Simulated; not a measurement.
Start from TiC in the rock salt structure (space group Fm-3m, No. 225; relaxed with 0.1 eV smearing).

```yaml
crystal:
  lattice:
    - [0.00000, 2.16652, 2.16652]
    - [2.16652, 0.00000, 2.16652]
    - [2.16652, 2.16652, 0.00000]
  atoms:
    - { symbol: C, position: [0.00000, 0.00000, 0.00000] }
    - { symbol: Ti, position: [0.50000, 0.50000, 0.50000] }
```

Cartesian axes are those of the cell as printed.

Method: PBE, no spin-orbit coupling.

Strains are applied to the cell and any free atomic positions relax; under biaxial strain the out-of-plane vector relaxes too.

One change was made to it. Results:

The band gap stays zero; the energy goes up by 5.3 meV/atom.

Question: Name the change that was made.
A. isotropic strain +0.87 %
B. biaxial strain +1.06 %, plane normal [110], relaxed out of plane
C. uniaxial strain ε_xx = +1.16 %
D. biaxial strain +4.46 %, plane normal [110], relaxed out of plane

Answer: A, isotropic strain +0.87 %. For comparison, the energy relative to the base in the other runs: biaxial strain +4.46 %, plane normal [110], relaxed out of plane gives +62 meV/atom; biaxial strain +1.06 %, plane normal [110], relaxed out of plane gives +3.8 meV/atom; uniaxial strain ε_xx = +1.16 % gives +2.1 meV/atom.

A biaxial case was relaxed in a doubled cell and then solved in the primitive one. Stability against distortions was not tested. All final runs are without spin polarisation.
